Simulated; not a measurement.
Base system: VO₂ in the rutile structure (space group P4_2/mnm, No. 136; a = 4.540 Å, c = 2.830 Å; ferromagnetic).

Structures relaxed with r2SCAN, scalar-relativistic without spin-orbit coupling.

Base:

Simulated powder pattern, Cu Kα1, λ = 1.54056 Å (kinematic, ideal powder, no thermal factors, no anomalous dispersion; the 14 strongest lines at most, above 2 %, up to 2θ = 90°):

```csv
2θ (°),I/Imax (%),hkl
27.76,100,(110)
37.41,48,(101)
39.67,7.3,(200)
42.55,17,(111)
44.59,5.5,(210)
55.66,56,(211)
57.35,18,(220)
64.89,9.5,(310)
65.96,7.2,(002)
70.50,20,(301)
73.00,9.6,(112)
79.79,2.3,(202)
84.06,5.1,(321)
85.47,3.7,(400)
```

One thing is altered: Cr replaces 50.0 % of the V, ordered in a cell of 12 atoms (starting symmetry Pmn2_1) and fully relaxed.

Starting cell:

```
CELL_PARAMETERS angstrom
      0.00000     0.00000    -2.81509
     -4.51593     0.00000     0.00000
      0.00000     9.03186     0.00000
ATOMIC_POSITIONS crystal
  V  0.00000 0.00000 0.00000
  Cr 0.00000 0.00000 0.50000
  Cr 0.50000 0.50000 0.25000
  V  0.50000 0.50000 0.75000
  O  0.00000 0.69969 0.15015
  O  0.00000 0.69969 0.65015
  O  0.50000 0.19969 0.09985
  O  0.50000 0.19969 0.59985
  O  0.50000 0.80031 0.40015
  O  0.50000 0.80031 0.90015
  O  0.00000 0.30031 0.34985
  O  0.00000 0.30031 0.84985
```

Predict the new powder pattern.


Simulated powder pattern, Cu Kα1, λ = 1.54056 Å (kinematic, ideal powder, no thermal factors, no anomalous dispersion; the 14 strongest lines at most, above 2 %, up to 2θ = 90°):

```json
[
 {"2θ (°)": "27.95", "d (Å)": "3.189", "I/Imax (%)": "100", "hkl": "(021)"},
 {"2θ (°)": "37.29", "d (Å)": "2.409", "I/Imax (%)": "50", "hkl": "(101)"},
 {"2θ (°)": "39.93", "d (Å)": "2.256", "I/Imax (%)": "3.8", "hkl": "(040)"},
 {"2θ (°)": "39.96", "d (Å)": "2.254", "I/Imax (%)": "4.4", "hkl": "(002)"},
 {"2θ (°)": "42.50", "d (Å)": "2.125", "I/Imax (%)": "16", "hkl": "(121)"},
 {"2θ (°)": "55.78", "d (Å)": "1.647", "I/Imax (%)": "27", "hkl": "(141)"},
 {"2θ (°)": "55.80", "d (Å)": "1.646", "I/Imax (%)": "28", "hkl": "(122)"},
 {"2θ (°)": "57.76", "d (Å)": "1.595", "I/Imax (%)": "17", "hkl": "(042)"},
 {"2θ (°)": "65.35", "d (Å)": "1.427", "I/Imax (%)": "4.1", "hkl": "(061)"},
 {"2θ (°)": "65.39", "d (Å)": "1.426", "I/Imax (%)": "4.6", "hkl": "(023)"},
 {"2θ (°)": "65.45", "d (Å)": "1.425", "I/Imax (%)": "7.4", "hkl": "(200)"},
 {"2θ (°)": "70.77", "d (Å)": "1.330", "I/Imax (%)": "9.3", "hkl": "(160)"},
 {"2θ (°)": "70.82", "d (Å)": "1.329", "I/Imax (%)": "9.6", "hkl": "(103)"},
 {"2θ (°)": "72.61", "d (Å)": "1.301", "I/Imax (%)": "9.8", "hkl": "(221)"}
]
```

The indices refer to each structure's own conventional cell; one index is shown for lines that coincide. The space group is now Pmn2_1 (No. 31).

Each cell is one ordered arrangement of few atoms, which overstates ordering effects compared with a random alloy. Whether these cells are dynamically stable was not tested. No Hubbard U is applied and the magnetic state is the run's own (VCrO4 ferromagnetic); both cells were started ferromagnetic, so a lower antiferromagnetic order, with somewhat different lattice constants, isn't ruled out.
